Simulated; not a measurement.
A self-consistent single point of CsH (P4mm, 2 atoms in the cell) with the unnamed code.

Method: LDA (PW92), default PAW files made with PBE (plane waves; the unnamed code).

```xyz
2
Lattice="3.7993 0.0000 0.0000 0.0000 3.7993 0.0000 0.0000 0.0000 3.7993" Properties=species:S:1:pos:R:3 pbc="T T T"
Cs     0.0000     0.0000     0.0500
H      1.8997     1.8997     1.8997
```

Reference input (self-consistent single point, DFT, LDA (PW92), plane waves, default PAW files made with PBE): basis.ecutwfc = 420 eV; kpoints.mp_grid.grid = 7 7 7; hamiltonian.xc = lda; hamiltonian.pseudopotentials = {kind: paw} (the program's default PAW files); scf.occupations.method = fixed. This run's input differs from it in these lines:

Unnamed-code input:
```diff
@@ -12,3 +12,3 @@
 kpoints:
-  mp_grid: { grid: [7, 7, 7] }
+  mp_grid: { grid: [8, 8, 8], shift: [0.5, 0.5, 0.5] }
 hamiltonian:
```

Log, with long lists cut:

```
SCF iter   1: F=—  HF=-5520.933994 eV  |F-HF|=—  |Δ(HF+E_count)|=         —  Δρ=8.79e-3  dr2=5.12e-2  ethr=1.77e-3  ⟨swp⟩=4.3  Hψ=2298  notcnv=0  defer=76
all-band conjugate gradients solve this SCF's bands
preconditioner: auto → none
SCF iter   2: F=—  HF=-5520.915769 eV  |F-HF|=—  |Δ(HF+E_count)|=   1.82e-2  Δρ=1.48e-3  dr2=1.01e-3  ethr=5.12e-4  ⟨swp⟩=2.0  Hψ=767  notcnv=0  defer=80
SCF iter   3: F=—  HF=-5520.915576 eV  |F-HF|=—  |Δ(HF+E_count)|=   1.93e-4  Δρ=5.92e-4  dr2=1.30e-4  ethr=1.01e-5  ⟨swp⟩=2.1  Hψ=450  notcnv=0  defer=80
SCF iter   4: F=—  HF=-5520.915571 eV  |F-HF|=—  |Δ(HF+E_count)|=   4.71e-6  Δρ=8.39e-5  dr2=1.64e-6  ethr=1.30e-6  ⟨swp⟩=2.0  Hψ=542  notcnv=0  defer=61
SCF iter   5: F=—  HF=-5520.915572 eV  |F-HF|=—  |Δ(HF+E_count)|=   5.22e-7  Δρ=1.26e-5  dr2=9.89e-8  ethr=1.64e-8  ⟨swp⟩=2.0  Hψ=521  notcnv=0  defer=23
SCF iter   6: F=-5520.915572 eV  HF=-5520.915572 eV  |F-HF|=9.00e-11  |Δ(HF+E_count)|=   4.76e-8  Δρ=1.22e-6  dr2=7.87e-10  ethr=9.89e-10  ⟨swp⟩=5.6  Hψ=2467  notcnv=0
SCF 1 converged in 6 iterations: F = -5520.915572 eV  dr2 = 7.87e-10
Free energy (F): -5520.915572 eV
Internal energy: -5520.915572 eV  (E = F + TS)
E sigma→0 (E₀):  -5520.915572 eV
Fermi energy:    4.087032 eV
--- Forces (eV/Å), atoms counted from 1 ---
  atom   1  Cs    -0.00000000     0.00000000    -0.01612160
  atom   2  H     -0.00000000     0.00000000     0.01612211
--- Stress (GPa, compression-positive) ---
       -1.795382       0.000000      -0.000000
        0.000000      -1.795382       0.000000
       -0.000000       0.000000      -1.791552
  P = ⅓ Tr σ = -1.7941 GPa (-17.941 kbar)
  The stress holds the Pulay correction. Without it, at fixed plane waves, as pw.x and ABINIT print it: P = -1.8202 GPa
```

The run converged in 6 iterations. Against the reference run the free energy is nearly the same (within 1 meV/atom), the pressure stays at -1.79 GPa, the largest force stays at 0.016 eV/Å and the gap on the mesh goes from 2.795 to 2.861 eV.

The starting cell comes from a database of computed structures (which also holds hypothetical and non-ambient phases and stackings), without a prior relaxation at this level. Its lattice was rescaled by up to half a per cent. One atom was moved a little off its site on purpose. The unnamed code's pressure includes its estimate of the finite-basis (Pulay) stress. Another mesh or the band path of this cell gives a smaller gap, so this value is not converged in the mesh.
